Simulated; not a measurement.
A bare Fe wire along [100], 21 atoms a period, relaxed period 2.719 Å, atoms relaxed at each strain.

```csv
strain,energy (meV a period),axial force (nN)
-0.015,+32.5,-2.66
+0.015,+27.3,+2.05
```

Calculation: PBE (plane waves to 420 eV, PAW). Mesh 1×1×22. Collinear spin, started with parallel moments, and moments remain. Periodic along z alone, with about 11 Å of vacuum beside it. An idealised model, cut from the bulk lattice. Symmetry and one short period hold its shape; lower forms weren't sought. No Hubbard term is applied. Fermi–Dirac width 0.05 eV. Buckling under compression is shut out by symmetry and the short period. Energies are free energies at a Fermi–Dirac width of 0.05 eV, from the unstrained cell.

Largest distance between nuclei across the axis 9.0 Å.

Question: Work out the axial stiffness dF/dε in two ways, and what it means for a modulus.

Answer: From the forces: (+2.05 − (-2.66))/0.030 = 157 nN. From the energies: (E₊ + E₋)/(ε² c) = 0.0598 eV/(0.015² × 2.719 Å) = 97.7 eV/Å = 157 nN. The two agree to within 1 %. A modulus needs an area, which is a convention at this size: a disc as wide as the nuclei (9.0 Å) gives 247 GPa, one 2.5 Å wider 151 GPa.
